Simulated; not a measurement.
An input (r2SCAN (PAW, no spin-orbit coupling)):

Input:
```yaml
crystal:
  lattice:
    - [3.1827539051, 0, 0]
    - [0, 4.5010937383, -0.0000000001]
    - [1.5913769526, 2.2505468692, 1.6226343019]
  atoms:
    - { symbol: N, position: [0, 0, 0] }
    - { symbol: Zr, position: [0, 0.5, 0] }
basis: { ecutwfc: 500, ecutrho_ratio: 4, xc_grid: 4, fft_grid_basis: typed }
kpoints: { mp_grid: { grid: [22, 22, 22] } }
hamiltonian:
  xc: r2scan
  dispersion: none
  pseudopotentials: { kind: paw }
scf: { occupations: { method: fermi_dirac, width: 0.1 }, convergence: { dr2_threshold: 0.0000000002 } }
output: { forces: true, stress: true }
checkpoint: { write: state.ck, write_every: 1000 }
```

Question: Which symmetry and how many k-points will the program report, and about how many plane waves at Γ?

Answer: Space group Immm (ITA 71) with 8 operations, k-points 1530 of 10648, and 589 plane waves at Γ.

Question: And the final pressure?

Answer: 10.52 GPa (compression positive).

Single points use the geometry relaxed with PBEsol. The cells carry an imposed strain or load. No phonon test of stability was made. The final runs are not spin-polarised. The cell was made from ZrN in the rock salt structure (space group Fm-3m, No. 225) by this change: biaxial strain −1.13 %, plane normal [110], relaxed out of plane.
